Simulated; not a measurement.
```xyz
9
Lattice="16.0000 0.0000 0.0000 0.0000 18.5000 0.0000 0.0000 0.0000 2.4209" Properties=species:S:1:pos:R:3 pbc="T T T"
Ni     5.5600     9.2500     0.0000
Ni     6.7182     7.5250     1.2105
Ni     6.7182    10.9750     1.2105
Ni     8.0000     5.9282     0.0000
Ni     8.0000     9.2500     0.0000
Ni     8.0000    12.5718     0.0000
Ni     9.2818     7.5250     1.2105
Ni     9.2818    10.9750     1.2105
Ni    10.4400     9.2500     2.4209
```

Method: PBE (plane waves to 420 eV, PAW). Mesh 1×1×26. Collinear spin, started with parallel moments, and moments remain. One-dimensional cell, images about 11 Å apart. A model structure. Symmetry and one short period hold its shape; lower forms weren't sought. No Hubbard term is applied. Fermi–Dirac width 0.05 eV. Buckling under compression is shut out by symmetry and the short period.

Say what this body is, and give its properties.

Bare Ni wire along [110], 9 atoms a period. An idealised model, cut from the bulk lattice.
| Item | Value |
|---|---|
| largest distance between nuclei across the axis | 6.64 Å |
| energy over the bulk Ni | +859 meV/atom |
| net spin moment | 6.79 μB a period |
| PBE gap | none (under 0.01 eV) |
| axial stiffness dF/dε | 129 nN |
